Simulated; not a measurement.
BAs under a change: B → Al

The parent structure is BAs in the zinc blende structure (space group F-43m, No. 216; a = 4.784 Å).

Perturbation: every B is replaced by Al; the structure is relaxed again.

Calculations: r2SCAN, no spin-orbit coupling. Γ-centred 10×10×10 mesh, Fermi–Dirac width 0.05 eV, for the changed cell.

```json
[
 {"quantity": "density", "base": "5.20 g/cm³", "changed": "3.70 g/cm³", "shift": "-1.50 g/cm³"},
 {"quantity": "lattice parameter a", "base": "9.040 bohr", "changed": "10.730 bohr", "shift": "+1.6894 bohr"},
 {"quantity": "space group", "base": "F-43m (No. 216)", "changed": "F-43m (No. 216)", "shift": "–"},
 {"quantity": "shortest interatomic distance", "base": "3.915 bohr", "changed": "4.646 bohr", "shift": "+0.7315 bohr"},
 {"quantity": "band gap", "base": "1.38 eV", "changed": "1.82 eV", "shift": "+0.44 eV"},
 {"quantity": "gap character", "base": "indirect, Γ → Γ–X (76 % along)", "changed": "indirect, Γ → X", "shift": "–"},
 {"quantity": "smallest direct gap", "base": "3.44 eV", "changed": "2.63 eV", "shift": "-0.81 eV"},
 {"quantity": "width of the top valence band", "base": "5.41 eV", "changed": "2.85 eV", "shift": "-2.56 eV"},
 {"quantity": "electron mass", "base": "1.1 mₑ along k, 0.21 mₑ across (off the special points)", "changed": "0.82 mₑ along k, 0.24 mₑ across (at X)", "shift": "–"},
 {"quantity": "hole mass (degenerate bands, along [100])", "base": "0.21, 0.22, 0.22 mₑ (at Γ)", "changed": "0.14, 0.48, 0.48 mₑ (at Γ)", "shift": "–"}
]
```

Cost of the whole job for the changed cell (relaxation, final SCF and bands): around 30 core-seconds (rough).

Masses are band curvatures over ±0.01 Å⁻¹ around the edge. Along k means along the line from Γ to the band edge. Whether these cells are dynamically stable was not tested.
